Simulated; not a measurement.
# Response to strain in HgSe

Consider HgSe in the zinc blende structure (space group F-43m, No. 216; a = 6.1835 Å). Axes: x, y, z lie along the cube axes.

Strains are applied to the cell and any free atomic positions relax.

The values are results of r2SCAN (plane waves to 500 eV, PAW, no spin-orbit coupling), not measurements.

Candidates:
(a) strain tensor (xx, yy, zz, yz, xz, xy) = (+0.20, +0.06, +0.05, −0.98, −0.75, −2.05) %
(b) uniaxial strain ε_xx = −4.83 %
(c) isotropic strain +5.54 %
(d) uniaxial strain ε_yy = −2.13 %

Notes on the quantities. energy relative to the base: free energy F.

Task: Order them by energy relative to the base, highest first.

Result: (c) isotropic strain +5.54 % (+103 meV/atom), (b) uniaxial strain ε_xx = −4.83 % (+13 meV/atom), (a) strain tensor (xx, yy, zz, yz, xz, xy) = (+0.20, +0.06, +0.05, −0.98, −0.75, −2.05) % (+4.5 meV/atom), (d) uniaxial strain ε_yy = −2.13 % (+2.5 meV/atom)

The mesh was chosen for an insulator and is coarse for the gapless case. No phonon test of stability was made. All final runs are without spin polarisation.

The program is a code for electronic structure.
